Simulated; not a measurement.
We consider CsCl-type TiCo, described by PBEsol (PAW).

Settings: plane-wave cutoff 520 eV, 22×22×22 k mesh, Fermi–Dirac smearing 0.03 eV (set by the program), no spin polarisation, scalar-relativistic PAW data made under PBE.

The cell has the measured lattice: a = b = c = 2.995 Å, α = β = γ = 90.00°.

Q: What does this level give for the Voigt–Reuss–Hill bulk modulus, elastic constant C11, Poisson ratio, elastic constant C12, Voigt–Reuss–Hill shear modulus (Hill average) and elastic constant C44?

A: 
- Voigt–Reuss–Hill bulk modulus: 149 GPa
- elastic constant C11: 187 GPa
- Poisson ratio: 0.377
- elastic constant C12: 130 GPa
- Voigt–Reuss–Hill shear modulus (Hill average): 40.0 GPa
- elastic constant C44: 50.4 GPa

Note: the cell isn't this level's own, so it is stretched, under about 11 GPa of tension. That is a large stress, and the bulk modulus is lower than at PBEsol's own equilibrium lattice.

Elastic constants are with the ions relaxed.

Computing time: about 4 core-minutes (a rough figure).
